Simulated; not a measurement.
Cell and atoms of molten Hf18O39Al2: The frame is taken from the liquid, at a set temperature of 3300 K (mean kinetic temperature of the stretch 3399 K), run with the CHGNet potential and a short-range wall. O atoms were pushed apart under 1.9 Å during the dynamics, to hinder bonds among them. The volume is set by the preparation, not predicted. It is a model cell: composition and starting density were chosen by hand, and all elements were melted together. The stretch lasted under a few ps.

```
CELL_PARAMETERS angstrom
      9.10442     0.00000     0.00000
      0.00000     9.10442     0.00000
      0.00000     0.00000     9.10442
ATOMIC_POSITIONS crystal
  Hf 0.23961 0.72954 0.16605
  Hf 0.41461 0.43099 0.78223
  Hf 0.51022 0.17594 0.11900
  Hf 0.67336 0.04873 0.72404
  Hf 0.09573 0.21361 0.76306
  Hf 0.84376 0.32084 0.96714
  Hf 0.70329 0.90923 0.34374
  Hf 0.85455 0.54048 0.27631
  Hf 0.93451 0.17916 0.40313
  Hf 0.02743 0.84695 0.49098
  Hf 0.29012 0.09892 0.37391
  Hf 0.19549 0.41425 0.21100
  Hf 0.52118 0.35209 0.40922
  Hf 0.03479 0.02617 0.08713
  Hf 0.74936 0.56416 0.66814
  Hf 0.34893 0.81297 0.75503
  Hf 0.63404 0.74349 0.01033
  Hf 0.99145 0.75868 0.81392
  O  0.85347 0.14251 0.12694
  O  0.86290 0.13786 0.78543
  O  0.80483 0.34803 0.74878
  O  0.01216 0.84096 0.00919
  O  0.34869 0.90111 0.41813
  O  0.29167 0.40468 0.47512
  O  0.62111 0.05069 0.23535
  O  0.59803 0.27865 0.90947
  O  0.03637 0.50772 0.64499
  O  0.78628 0.77391 0.18521
  O  0.47874 0.79728 0.17966
  O  0.37768 0.56021 0.25326
  O  0.77377 0.39114 0.42978
  O  0.14939 0.12888 0.92150
  O  0.51409 0.59157 0.92706
  O  0.56186 0.40393 0.62494
  O  0.06847 0.61056 0.10272
  O  0.87917 0.88089 0.68452
  O  0.86288 0.59217 0.85458
  O  0.20493 0.67874 0.37571
  O  0.76285 0.06115 0.48932
  O  0.28750 0.27416 0.73433
  O  0.95315 0.94867 0.30458
  O  0.58288 0.70551 0.48832
  O  0.08850 0.09519 0.54742
  O  0.12772 0.21191 0.25981
  O  0.90812 0.68402 0.43783
  O  0.33636 0.60769 0.68608
  O  0.14271 0.84918 0.68857
  O  0.03443 0.37052 0.93595
  O  0.74702 0.46895 0.08236
  O  0.48570 0.95713 0.68609
  O  0.54493 0.36303 0.20542
  O  0.23857 0.99121 0.18032
  O  0.02570 0.40579 0.34953
  O  0.50007 0.15260 0.40323
  O  0.32077 0.38224 0.01685
  O  0.67398 0.90862 0.91942
  O  0.23466 0.78393 0.93485
  Al 0.40919 0.71168 0.37922
  Al 0.13512 0.51482 0.49955
```

Level of theory: PBE, scalar-relativistic without spin-orbit coupling (plane waves to 420 eV, PAW). Sampling: the zone centre alone; Fermi-Dirac width 0.1 eV; no spin polarisation.

What static pressure (without the ions' kinetic part) does the frame have on this sampling and cutoff?

8.38 GPa

Give the forces on the atoms.


| atom | Fx | Fy | Fz |
|---|---|---|---|
| Hf1 | 0.41 | 3.33 | -6.50 |
| Hf2 | 0.81 | -0.05 | 4.13 |
| Hf3 | -1.00 | 4.07 | -5.63 |
| Hf4 | 3.30 | 1.22 | 1.74 |
| Hf5 | -5.14 | 4.45 | -3.91 |
| Hf6 | -4.06 | -1.38 | -1.22 |
| Hf7 | 0.01 | -5.73 | 0.13 |
| Hf8 | -1.21 | 0.41 | -2.98 |
| Hf9 | -0.51 | 1.79 | -1.28 |
| Hf10 | 1.67 | 1.39 | 1.12 |
| Hf11 | -1.58 | -1.69 | 1.42 |
| Hf12 | 3.97 | 0.52 | -5.87 |
| Hf13 | 0.24 | 5.09 | 3.82 |
| Hf14 | 1.12 | 2.79 | 0.15 |
| Hf15 | 1.26 | -5.46 | -0.65 |
| Hf16 | -1.84 | -3.03 | 0.88 |
| Hf17 | -0.06 | -5.85 | 6.92 |
| Hf18 | 2.52 | -1.67 | 4.10 |
| O19 | 0.54 | 1.83 | 0.25 |
| O20 | 1.21 | -2.26 | 1.43 |
| O21 | -0.96 | 4.40 | -2.71 |
| O22 | -2.77 | 0.15 | -0.53 |
| O23 | -0.50 | -0.91 | 1.15 |
| O24 | 0.68 | -1.75 | -2.48 |
| O25 | 0.70 | -0.22 | -2.92 |
| O26 | -1.51 | -3.50 | 1.28 |
| O27 | -2.53 | 1.20 | 2.57 |
| O28 | -1.14 | -1.92 | 0.61 |
| O29 | 0.31 | -0.16 | 0.01 |
| O30 | -0.49 | -0.37 | -0.83 |
| O31 | -1.09 | -0.02 | -1.04 |
| O32 | 1.76 | -5.75 | 6.30 |
| O33 | -0.10 | 0.50 | -2.68 |
| O34 | 1.17 | 1.40 | 0.21 |
| O35 | 0.93 | -2.84 | 3.60 |
| O36 | -1.95 | -0.86 | -2.19 |
| O37 | -2.98 | 1.65 | -0.87 |
| O38 | -3.99 | 0.44 | 4.40 |
| O39 | 0.54 | 0.73 | 1.60 |
| O40 | 1.91 | -0.52 | -1.73 |
| O41 | 0.45 | 1.40 | 1.96 |
| O42 | 0.40 | 0.27 | -1.06 |
| O43 | -0.30 | 0.47 | -2.14 |
| O44 | -0.24 | -2.42 | 0.04 |
| O45 | -1.24 | -0.40 | 0.95 |
| O46 | -0.37 | 1.29 | -1.06 |
| O47 | 1.66 | 0.41 | -3.02 |
| O48 | 2.87 | 0.01 | -0.39 |
| O49 | 1.60 | 2.60 | 3.50 |
| O50 | 0.19 | 1.19 | -0.35 |
| O51 | 0.63 | -1.35 | -1.69 |
| O52 | 0.87 | -1.43 | 0.30 |
| O53 | -1.97 | 2.59 | 1.85 |
| O54 | -2.48 | -1.20 | 1.69 |
| O55 | -0.85 | -0.80 | 1.78 |
| O56 | 0.38 | 5.92 | -4.68 |
| O57 | 2.75 | -0.64 | 0.49 |
| Al58 | 3.57 | 0.65 | 1.83 |
| Al59 | 2.43 | 0.01 | -1.81 |
(forces in eV/Å)
